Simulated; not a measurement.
## V2N: element substitutions

Consider V2N (space group P-31m, No. 162; a = 4.850 Å, c = 4.490 Å; a cell from a computed database, its experimental status unchecked).

Each row replaces one element on all its sites; cell and atoms are relaxed.

Computed with PBEsol/PAW, no SOC.

```json
[
 {"case": "base", "density": "6.31 g/cm³", "shortest interatomic distance": "1.970 Å", "c/a ratio": "0.926"},
 {"case": "N → Sb", "density": "6.48 g/cm³", "shortest interatomic distance": "1.960 Å", "c/a ratio": "1.071"},
 {"case": "N → O", "density": "6.32 g/cm³", "shortest interatomic distance": "1.935 Å", "c/a ratio": "0.966"},
 {"case": "N → I", "density": "5.90 g/cm³", "shortest interatomic distance": "1.844 Å", "c/a ratio": "0.974"}
]
```

The shortest distance is V–N in the base and V–O in V2O, but V–V in V2Sb and V2I, where the vanadium atoms have paired up and the nearest V–Sb and V–I distances on one of the anion sites are 2.66 and 2.64 Å. No phonon test of stability was made. As relaxed here, V2Sb, V2O and V2I are hypothetical phases, not in the database extracts checked. Starting moments died away, wholly or in part, for N → Sb, the base, N → O and N → I; another magnetic solution may exist. No Hubbard U is applied, and correlation can decide whether such a compound is a metal. All final runs are without spin polarisation. An odd electron count without spin: V2Sb, V2N and V2I.
